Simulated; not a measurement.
A structure of Ru-slab on TaN(111), Ta-ended-slab (a run towards one local minimum of the spacing) (layers strained to one cell) off equilibrium:

```
CELL_PARAMETERS angstrom
      5.22033     0.00000     0.00000
     -2.61017     4.52094     0.00000
      0.00000     0.00000    34.72400
ATOMIC_POSITIONS crystal
  Ta 0.33333 0.33333 0.25919
  Ta 0.66667 0.00000 0.25919
  Ta 0.00000 0.66667 0.25919
  N  0.33333 0.00000 0.29577
  N  0.66667 0.66667 0.29577
  N  0.00000 0.33333 0.29577
  Ta 0.00000 0.00000 0.33234
  Ta 0.33333 0.66667 0.33234
  Ta 0.66667 0.33333 0.33234
  N  0.33333 0.33333 0.36892
  N  0.66667 0.00000 0.36892
  N  0.00000 0.66667 0.36892
  Ta 0.33333 0.00000 0.40550
  Ta 0.66667 0.66667 0.40550
  Ta 0.00000 0.33333 0.40550
  N  0.00000 0.00000 0.44208
  N  0.33333 0.66667 0.44208
  N  0.66667 0.33333 0.44208
  Ta 0.33333 0.33333 0.47866
  Ta 0.66667 0.00000 0.47866
  Ta 0.00000 0.66667 0.47866
  Ru 0.83333 0.66667 0.55637
  Ru 0.83333 0.16667 0.55637
  Ru 0.33333 0.66667 0.55637
  Ru 0.33333 0.16667 0.55637
  Ru 0.66667 0.83333 0.61786
  Ru 0.66667 0.33333 0.61786
  Ru 0.16667 0.83333 0.61786
  Ru 0.16667 0.33333 0.61786
  Ru 0.83333 0.66667 0.67934
  Ru 0.83333 0.16667 0.67934
  Ru 0.33333 0.66667 0.67934
  Ru 0.33333 0.16667 0.67934
  Ru 0.66667 0.83333 0.74083
  Ru 0.66667 0.33333 0.74083
  Ru 0.16667 0.83333 0.74083
  Ru 0.16667 0.33333 0.74083
```

These are PBE+D3(BJ) (plane waves to 420 eV, PAW) values and carry that method's errors. No spin–orbit coupling; the runs are not spin-polarised. Its k-point mesh 7×7×1, Fermi–Dirac width 0.05 eV. A dipole correction is on.

### Question
What forces act on the atoms (eV/Å, in the order given)?

### Answer
| atom | Fx | Fy | Fz |
|---|---|---|---|
| Ta1 | 0.007 | -0.013 | -0.406 |
| Ta2 | 0.008 | 0.012 | -0.406 |
| Ta3 | -0.014 | 0.001 | -0.406 |
| N4 | -0.006 | 0.002 | -0.564 |
| N5 | 0.005 | 0.005 | -0.564 |
| N6 | 0.002 | -0.006 | -0.564 |
| Ta7 | 0.000 | 0.000 | 0.335 |
| Ta8 | 0.000 | 0.000 | 0.257 |
| Ta9 | 0.000 | 0.000 | 0.358 |
| N10 | -0.015 | 0.032 | -0.071 |
| N11 | -0.020 | -0.029 | -0.071 |
| N12 | 0.035 | -0.003 | -0.071 |
| Ta13 | 0.015 | -0.027 | -0.436 |
| Ta14 | -0.031 | 0.001 | -0.436 |
| Ta15 | 0.016 | 0.026 | -0.436 |
| N16 | 0.000 | 0.000 | 0.555 |
| N17 | 0.000 | 0.000 | 0.158 |
| N18 | 0.000 | 0.000 | 0.562 |
| Ta19 | -0.359 | 0.506 | 2.627 |
| Ta20 | -0.259 | -0.564 | 2.627 |
| Ta21 | 0.618 | 0.058 | 2.627 |
| Ru22 | -0.401 | -0.141 | -1.423 |
| Ru23 | 0.079 | 0.417 | -1.423 |
| Ru24 | 0.000 | 0.000 | -1.657 |
| Ru25 | 0.322 | -0.277 | -1.423 |
| Ru26 | -0.068 | 0.103 | -0.137 |
| Ru27 | 0.000 | 0.000 | -0.476 |
| Ru28 | -0.055 | -0.110 | -0.137 |
| Ru29 | 0.123 | 0.007 | -0.137 |
| Ru30 | 0.007 | 0.011 | 0.335 |
| Ru31 | 0.006 | -0.012 | 0.335 |
| Ru32 | 0.000 | 0.000 | 0.199 |
| Ru33 | -0.013 | 0.001 | 0.335 |
| Ru34 | 0.009 | -0.022 | -0.001 |
| Ru35 | 0.000 | 0.000 | -0.070 |
| Ru36 | 0.015 | 0.019 | -0.001 |
| Ru37 | -0.024 | 0.003 | -0.001 |
